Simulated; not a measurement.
Consider this model of molten W₂₄Si₂₄. The frame is taken from the liquid, at a set temperature of 2600 K (mean kinetic temperature of the stretch 2632 K), run with the CHGNet potential and a short-range wall. The volume is set by the preparation, not predicted. It is a model cell: composition and starting density were chosen by hand, and all elements were melted together. Levels lie close to the Fermi energy in this frame, and no moments were tried. The stretch lasted under a few ps.

```xyz
48
Lattice="9.0319 0.0000 0.0000 0.0000 9.0319 0.0000 0.0000 0.0000 9.0319" Properties=species:S:1:pos:R:3 pbc="T T T"
W      2.6364     8.5625     2.9313
W      8.4381     6.5765     4.7694
W      7.9646     5.2063     7.1296
W      3.8482     4.8248     5.1087
W      2.7706     3.0185     7.2744
W      1.2116     4.9129     5.6080
W      2.1636     4.6903     2.8868
W      0.8959     7.3838     6.9452
W      5.9331     7.6556     1.0461
W      6.1876     5.2817     0.3640
W      7.1710     2.0907     5.7504
W      8.0071     8.3554     3.0266
W      1.1526     7.4996     0.3948
W      0.7837     1.6704     3.6596
W      7.1359     2.1979     2.9959
W      7.5909     0.8382     0.6322
W      4.8945     7.0074     3.7224
W      3.3286     2.0645     1.9225
W      5.2305     4.0296     7.2528
W      2.6306     0.2987     7.6762
W      5.5931     6.4824     6.1078
W      3.3372     6.2391     7.5688
W      3.6570     4.1882     0.3440
W      4.4910     2.3633     4.3277
Si     5.0224     4.4686     2.8203
Si     6.0288     0.0128     5.2921
Si     8.8017     4.3615     3.7845
Si     5.1347     1.2735     6.9223
Si     6.5560     4.4003     4.9203
Si     5.4867     8.3340     8.0439
Si     3.8069     8.2111     5.8165
Si     0.7797     0.8487     1.4206
Si     0.4173     2.6672     6.3108
Si     8.3067     3.7714     1.5193
Si     7.4118     2.7648     8.1894
Si     3.7674     8.9502     0.7548
Si     8.7984     8.9555     5.0618
Si     3.6294     6.7101     1.0841
Si     5.3739     0.5909     2.5519
Si     1.2253     2.4871     8.9953
Si     1.5481     5.1934     8.5738
Si     2.4449     1.2468     5.3807
Si     8.4266     0.7177     7.3309
Si     5.8281     2.5782     0.8499
Si     7.8729     7.4448     8.6684
Si     6.9686     5.8589     2.5832
Si     2.1053     6.8896     4.6379
Si     0.8220     6.6127     2.4006
```

The numbers are results of PBE, scalar-relativistic without spin-orbit coupling (plane waves to 420 eV, PAW), not measurements. Sampling: one k-point at (1/4, 1/4, 1/4); Fermi-Dirac width 0.1 eV; no spin polarisation. One k-point is coarse where levels lie close to the Fermi energy, as here: forces can move by some tenths of an eV/Å on a denser mesh.

What static pressure (without the ions' kinetic part) does the frame have on this sampling and cutoff?

8.42 GPa

Give the forces on the atoms.


| atom | Fx | Fy | Fz |
|---|---|---|---|
| W1 | -0.31 | 0.74 | 0.43 |
| W2 | -3.51 | -1.07 | 0.05 |
| W3 | -0.22 | -0.46 | 0.82 |
| W4 | -1.10 | -0.73 | -1.07 |
| W5 | 0.20 | 0.18 | -2.79 |
| W6 | 2.35 | -2.56 | 2.69 |
| W7 | 1.54 | -1.09 | -0.70 |
| W8 | -1.71 | 0.41 | -1.26 |
| W9 | 0.12 | 0.16 | 5.29 |
| W10 | 1.32 | -1.41 | -0.93 |
| W11 | 0.26 | 0.82 | -0.33 |
| W12 | -0.82 | -0.24 | -4.56 |
| W13 | 2.00 | 3.53 | -0.63 |
| W14 | -0.44 | 2.37 | 1.62 |
| W15 | 1.21 | 0.73 | 1.71 |
| W16 | -0.75 | -1.17 | -0.03 |
| W17 | -0.17 | 1.13 | -0.92 |
| W18 | -1.26 | 0.42 | 0.10 |
| W19 | 1.51 | -2.01 | -0.85 |
| W20 | -0.36 | 0.11 | 0.32 |
| W21 | 2.47 | 1.59 | 1.91 |
| W22 | 2.28 | 1.68 | -0.73 |
| W23 | 0.75 | 0.02 | 2.34 |
| W24 | 0.23 | 0.17 | -0.17 |
| Si25 | -1.31 | -1.02 | -1.20 |
| Si26 | 1.08 | -1.84 | -2.42 |
| Si27 | -0.22 | -2.20 | -1.55 |
| Si28 | -2.01 | 2.49 | 1.14 |
| Si29 | -0.28 | -0.17 | 0.51 |
| Si30 | -1.55 | 0.79 | -3.89 |
| Si31 | -1.10 | 0.41 | -0.02 |
| Si32 | 2.10 | -1.96 | 0.76 |
| Si33 | 0.83 | 1.12 | -0.37 |
| Si34 | 0.39 | 0.54 | -1.65 |
| Si35 | 0.04 | 1.88 | -1.07 |
| Si36 | 0.24 | 0.87 | -0.51 |
| Si37 | 1.48 | 1.92 | 2.99 |
| Si38 | -0.64 | -2.42 | 1.30 |
| Si39 | -0.57 | -1.27 | 0.36 |
| Si40 | -0.28 | 1.08 | 0.82 |
| Si41 | -3.54 | -1.37 | 0.07 |
| Si42 | 0.22 | -0.31 | -0.55 |
| Si43 | 1.00 | -1.91 | 0.87 |
| Si44 | -2.17 | 1.10 | -0.14 |
| Si45 | 0.10 | -1.35 | -1.43 |
| Si46 | 1.16 | 1.02 | 0.81 |
| Si47 | 0.63 | -0.03 | -0.68 |
| Si48 | -1.19 | -0.66 | 3.55 |
(forces in eV/Å)
